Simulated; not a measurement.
# A computed series for SnS2: pressure series

The reference is SnS2 in the CdI2 type structure (space group P-3m1, No. 164; a = 3.626 Å, c = 5.573 Å; layered, stacked along the Cartesian z axis).

Cell and atoms are relaxed at each pressure.

The values are results of plane-wave PAW DFT at the PBEsol-D3(BJ) level (unnamed code 420 eV), without spin-orbit coupling, not measurements.

Question: Only one of these keeps a band gap. Which?
A) pressure −1 GPa
B) pressure 18 GPa
C) pressure 30 GPa

Answer: A, pressure −1 GPa. Computed: pressure 18 GPa: zero; pressure 30 GPa: zero; pressure −1 GPa: 1.10 eV

The mesh was chosen for an insulator and is coarse for the gapless case. Load acts through the strain it causes; cell and atoms are relaxed under it. Stability against distortions was not tested. Competing high-pressure phases were not computed. All final runs are without spin polarisation. The zero or small gap of SnS2 under pressure 18 GPa and SnS2 under pressure 30 GPa can change with the level of theory.
